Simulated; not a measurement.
**BaZrO3: uniaxial strain ε_zz = +1.20 %**

Consider BaZrO₃ in the cubic perovskite structure (space group Pm-3m, No. 221; a = 4.181 Å). Axes: x, y, z lie along the cube axes.

The change: the cell is stretched by 1.20 % along z with no lateral relaxation; the atoms relax in the strained cell.

All numbers come from DFT with PBEsol, PAW potentials and a 420 eV plane-wave cutoff, spin-orbit coupling left out. Γ-centred 8×8×8 mesh, Fermi–Dirac width 0.05 eV.

- Volume per atom: 14.79 Å³ (base 14.61 Å³)
- Space group: P4/mmm (No. 123) (base Pm-3m (No. 221))
- Shortest interatomic distance: 2.090 Å (base 2.090 Å)
- Energy relative to the base (free energy F): +2.0 meV/atom
- Pressure (mean of the normal stresses, compression positive): -1.86 GPa (base -0.01 GPa)
- Band gap: 3.12 eV (an upper bound: an edge found on the path is not a true extremum; the base alone) (base 3.17 eV)
- Stress (xx, yy, zz, yz, xz, xy; compression positive): (-0.97, -0.97, -3.65, 0.00, 0.00, 0.00) GPa

Final structure:

```
BaZrO3
1.0
    4.18064     0.00000     0.00000
    0.00000     4.18064     0.00000
    0.00000     0.00000     4.23081
Ba Zr O
1 1 3
Direct
  0.00000   0.00000   0.00000
  0.50000   0.50000   0.50000
  0.50000   0.00000   0.50000
  0.00000   0.50000   0.50000
  0.50000   0.50000   0.00000
```

Cost of the whole job for the changed cell (relaxation, final SCF and bands): roughly 50 core-seconds.

Whether these cells are dynamically stable was not tested.
